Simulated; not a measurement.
Start from AgBr in the rock salt structure (space group Fm-3m, No. 225; a = 5.8409 Å).

(Cell as relaxed with PBE.)

Levels (PAW): PBE (420 eV, scalar-relativistic without spin-orbit coupling); r2SCAN (500 eV, spin-orbit coupling left out).

Each level relaxes its own structure.

```
base                      PBE    r2SCAN
-------------------  --------  --------
volume per atom      24.91 Å³  24.20 Å³
lattice parameter a   5.841 Å   5.785 Å
band gap              0.69 eV   1.29 eV
```

The change: the cell is scaled by 1.0289 in all directions, atoms relaxed at fixed cell.

```csv
quantity,PBE,r2SCAN
"valley order (the lowest conduction-band minima on the path, energy above the VBM, named in the base's zone)",Γ 0.74 eV; X along ⟨100⟩ 1.86 eV,Γ 1.31 eV; X along ⟨100⟩ 2.40 eV
electron mass,0.20 mₑ (at Γ),0.22 mₑ (at Γ)
smallest direct gap,2.20 eV,2.91 eV
```

Both order the valleys alike; PBE's smallest direct gap lies 0.71 eV below r2SCAN's. Neither level is exact; r2SCAN is the comparison here, not a measurement.

The cells carry an imposed strain or load. Masses are band curvatures over ±0.01 Å⁻¹ around the edge. Whether these cells are dynamically stable was not tested.
